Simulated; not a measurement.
Defect: interstitial B in fcc Cu, neutral cell. The step: one B atom jumps by itself; the atom moves 2.56 Å along (0.00, -0.50, -0.50) of the unit cell; the moving atom starts with neighbours 6 Cu at 1.97 Å and ends with 6 Cu at 1.97 Å. DFT values are from the program (plane-wave PAW, 420 eV unless said) in a cell of 32 host sites, spin-restricted, static, with no finite-size correction. Sites that were not tried may lie lower. For the PBE band: the program found a first-order saddle point. The 2×2×2 mesh is too coarse for a converged barrier in this metal, as the two PBE rows show, so compare functionals only on the same mesh and don't take the r2SCAN value as converged.

| Level | Forward barrier (eV) | Cost of the band or of the saddle's single point |
|---|---|---|
| CHGNet universal potential (has no charge state), its own band | 0.94 | - |
| PBE, a 2×2×2 k-point mesh shifted by half a step, band relaxed | 1.00 | very roughly 3 core-hours |
| PBE, a 4×4×4 k-point mesh shifted by half a step, same geometries | 1.19 | around 12 core-minutes (rough) |
| r2SCAN at 500 eV, a 2×2×2 k-point mesh shifted by half a step, same geometries | (withheld) | around 4 core-minutes (rough) |

Problem. Some entries are withheld; supply them.

Solution. 
- r2SCAN at 500 eV, a 2×2×2 k-point mesh shifted by half a step, same geometries, Forward barrier (eV): 0.95

The program is a first-principles code.
